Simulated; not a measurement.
The reference is Bi2Se3 in the Bi2Te3 type structure (space group R-3m, No. 166; a = 4.082 Å, c = 27.664 Å (hexagonal axes)).

The change: the layers are restacked (one layer a cell, next layer shifted by (a₁+a₂)/3, start R-3m; shifts [u, v] are in units of the layer's in-plane vectors (at 120° in hexagonal layers), while a₁, a₂ are such vectors taken at 60°) and relaxed.

Levels (PAW, earlier PAW set): PBEsol-D3(BJ) (420 eV, no SOC); r2SCAN (500 eV, no spin-orbit coupling); HSE06 (420 eV, without spin-orbit coupling); PBEsol+SOC (420 eV, noncollinear with spin-orbit coupling).

At the geometry relaxed with PBEsol-D3(BJ), these levels gave the following band gaps, in shuffled order: (a) 0.91 eV, (b) zero, (c) 0.76 eV, (d) 0.40 eV.

Match each gap to its level.

(a) HSE06; (b) PBEsol+SOC; (c) r2SCAN; (d) PBEsol-D3(BJ).

Single points use the geometry relaxed with PBEsol-D3(BJ). HSE06 was sampled on its mesh, a few special points and the semilocal edge points, so its gap is an upper bound. The spin-orbit shifts are approximate. Spin-orbit coupling, missing from the scalar runs, can matter with Bi. Whether these cells are dynamically stable was not tested. The runs without spin-orbit coupling are not spin-polarised. Gaps under 0.05 eV, about the width of the smearing, are given as zero. The zero or small gap of Bi2Se3 may open or grow at a better level of theory.
